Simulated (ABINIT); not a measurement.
**Input and output of a self-consistent single point for Li2CN2 (I4/mmm, 5 atoms in the cell) (ABINIT)**

Computed with LDA (PW92), PAW (JTH v2.0 LDA PAW) (plane waves; ABINIT).

Input:

```
# Li2CN2, JTH v2.0 LDA PAW
pp_dirpath "./"
pseudos "Li.LDA_PW-JTH.xml, C.LDA_PW-JTH.xml, N.LDA_PW-JTH.xml"
acell 3*1.0 Angstrom
rprim
        -1.8180050000    1.8180050000    4.3522000000
         1.8180050000   -1.8180050000    4.3522000000
         1.8180050000    1.8180050000   -4.3522000000
natom 5
ntypat 3
znucl 3 6 7
typat 1 1 2 3 3
xred
         0.2500000000    0.7500000000    0.5000000000
         0.7500000000    0.2500000000    0.5000000000
         0.0000000000    0.0000000000    0.0000000000
         0.1412800000    0.1412800000    0.0000000000
         0.8587200000    0.8587200000    0.0000000000
ecut 26 Ha
pawecutdg 52 Ha
pawovlp -1
pawxcdev 0
occopt 1
nband 12
kptopt 1
ngkpt 7 7 7
nshiftk 1
shiftk 0 0 0
nstep 100
tolvrs 1.0e-10
diemac 9
prtwf 0
prtden 0
enunit 2
```

Log, with long lists cut:

```
 Symmetries : space group I4/m m m (#139); Bravais tI (body-center tetrag.)

 -outvars: echo values of preprocessed input variables --------
            acell      1.8897261329E+00  1.8897261329E+00  1.8897261329E+00 Bohr
           diemac      9.00000000E+00
             ecut      2.60000000E+01 Hartree
           enunit           2
              ixc       -1012
         kptrlatt        7    0    0      0    7    0      0    0    7
          kptrlen      4.80974418E+01
            natom           5
            nband          12
            ngfft          45      45      45
          ngfftdg          64      64      64
             nkpt          40
            nstep         100
             nsym          16
           ntypat           3
        pawecutdg      5.20000000E+01 Hartree
          pawovlp     -1.0000000000E+00
         pawxcdev           0
            rprim     -1.8180050000E+00  1.8180050000E+00  4.3522000000E+00
                       1.8180050000E+00 -1.8180050000E+00  4.3522000000E+00
                       1.8180050000E+00  1.8180050000E+00 -4.3522000000E+00
          spgroup         139
           tolvrs      1.00000000E-10
            typat      1  1  2  3  3
           useylm           1
             xred      2.5000000000E-01  7.5000000000E-01  5.0000000000E-01
                       7.5000000000E-01  2.5000000000E-01  5.0000000000E-01
                       0.0000000000E+00  0.0000000000E+00  0.0000000000E+00
                       1.4128000000E-01  1.4128000000E-01  0.0000000000E+00
                       8.5872000000E-01  8.5872000000E-01  0.0000000000E+00
            znucl        3.00000    6.00000    7.00000

== DATASET  1 ==================================================================

 Real(R)+Recip(G) space primitive vectors, cartesian coordinates (Bohr,Bohr^-1):
 R(1)= -3.4355316  3.4355316  8.2244661  G(1)=  0.0000000  0.1455379  0.0607942
 R(2)=  3.4355316 -3.4355316  8.2244661  G(2)=  0.1455379  0.0000000  0.0607942
 R(3)=  3.4355316  3.4355316 -8.2244661  G(3)=  0.1455379  0.1455379  0.0000000
 Unit cell volume ucvol=  3.8828945E+02 bohr^3
 Angles (23,13,12)=  1.37842273E+02  1.37842273E+02  6.11446512E+01 degrees

 Coarse grid specifications (used for wave-functions):

 getcut: wavevector=  0.0000  0.0000  0.0000  ngfft=  45  45  45
         ecut(hartree)=     26.000   => boxcut(ratio)=   2.00776

 Fine grid specifications (used for densities):

 getcut: wavevector=  0.0000  0.0000  0.0000  ngfft=  64  64  64
         ecut(hartree)=     52.000   => boxcut(ratio)=   2.06437

   4.50831060E+02                                ecore*ucvol(ha*bohr**3)

_setup2: Arith. and geom. avg. npw (full set) are    2458.650    2458.635

--- !BeginCycle
solver: {iscf: 17, nstep: 100, nline: 4, wfoptalg: 10, }
tolerances: {tolvrs: 1.00E-10, }
...

     iter   Etot(hartree)      deltaE(h)  residm     nres2
 ETOT  1  -40.770033358080    -4.077E+01 1.220E+00 8.958E+01
 ETOT  2  -40.798265485970    -2.823E-02 1.572E-02 2.099E+01
 ETOT  3  -40.784262448182     1.400E-02 7.216E-03 1.703E+00
 ETOT  4  -40.781193687363     3.069E-03 2.346E-03 3.752E-01
 ETOT  5  -40.781030793395     1.629E-04 2.459E-03 5.318E-02
 ETOT  6  -40.781059641220    -2.885E-05 2.542E-03 3.831E-03
   [... 2 lines left out ...]
 ETOT  9  -40.781081990000    -1.258E-08 2.565E-04 1.155E-06
 ETOT 10  -40.781081992035    -2.036E-09 6.953E-04 1.180E-07
 ETOT 11  -40.781081992049    -1.339E-11 2.253E-04 3.417E-09
 ETOT 12  -40.781081992051    -2.096E-12 3.147E-04 2.905E-10
 ETOT 13  -40.781081992051    -4.050E-13 2.120E-04 5.821E-11

 At SCF step   13       nres2   =  5.82E-11 < tolvrs=  1.00E-10 =>converged.

 Cartesian components of stress tensor (hartree/bohr^3)
  sigma(1 1)=  7.01594820E-05  sigma(3 2)=  0.00000000E+00
  sigma(2 2)=  7.01594820E-05  sigma(3 1)=  0.00000000E+00
  sigma(3 3)=  1.14615122E-04  sigma(2 1)=  0.00000000E+00

 ----iterations are completed or convergence reached----

 reduced coordinates (array xred) for    5 atoms
       0.250000000000      0.750000000000      0.500000000000
       0.750000000000      0.250000000000      0.500000000000
       0.000000000000      0.000000000000      0.000000000000
       0.141280000000      0.141280000000      0.000000000000
       0.858720000000      0.858720000000      0.000000000000
 cartesian forces (eV/Angstrom) at end:
    1      0.00000000000000     0.00000000000000    -0.00000000000000
    2      0.00000000000000     0.00000000000000    -0.00000000000000
    3      0.00000000000000     0.00000000000000    -0.00000000000000
    4      0.00000000000000    -0.00000000000000    -0.15919107312750
    5     -0.00000000000000     0.00000000000000     0.15919107312750
 frms,max,avg= 5.8128361E-02 1.5919107E-01   0.000E+00  0.000E+00  0.000E+00 e/A
 length scales=  1.889726132886  1.889726132886  1.889726132886 bohr
              =  1.000000000000  1.000000000000  1.000000000000 angstroms
 Fermi (or HOMO) energy (hartree) =   0.00504   Average Vxc (hartree)=  -0.32472
 Eigenvalues (hartree) for nkpt=  40  k points:
 kpt#   1, nband= 12, wtk=  0.00292, kpt=  0.0000  0.0000  0.0000 (reduced coord)
  -1.55779   -1.55424   -0.63284   -0.55668   -0.21067   -0.13751   -0.13751   -0.11700
  -0.04220   -0.04220    0.14439    0.23929
 prteigrs : prtvol=0 or 1, do not print more k-points.

 Fermi (or HOMO) energy (eV) =   0.13707   Average Vxc (eV)=  -8.83611
 Eigenvalues (   eV  ) for nkpt=  40  k points:
 kpt#   1, nband= 12, wtk=  0.00292, kpt=  0.0000  0.0000  0.0000 (reduced coord)
 -42.38961  -42.29289  -17.22046  -15.14809   -5.73272   -3.74174   -3.74174   -3.18386
  -1.14820   -1.14820    3.92913    6.51149
 prteigrs : prtvol=0 or 1, do not print more k-points.

--- !EnergyTerms
comment             : Components of total free energy in Hartree
kinetic             :  1.84723791660534E+01
hartree             :  1.26492956186106E+01
xc                  : -8.72113366039134E+00
Ewald energy        : -2.10116966180244E+01
psp_core            :  1.16106956236115E+00
local_psp           : -3.83899240295311E+01
spherical_terms     : -4.94107178784722E+00
total_energy        : -4.07810817487689E+01
total_energy_eV     : -1.10970966969179E+03
...

-Cartesian components of stress tensor (GPa)         [Pressure= -2.5001E+00 GPa]
- sigma(1 1)=  2.06416288E+00  sigma(3 2)=  0.00000000E+00
- sigma(2 2)=  2.06416288E+00  sigma(3 1)=  0.00000000E+00
- sigma(3 3)=  3.37209273E+00  sigma(2 1)=  0.00000000E+00

 Calculation completed.
```

The run converged in 13 iterations.

The starting cell comes from a database of computed structures (which also holds hypothetical and non-ambient phases and stackings), without a prior relaxation at this level.

Cost on one core of a shared machine: roughly 60 s.
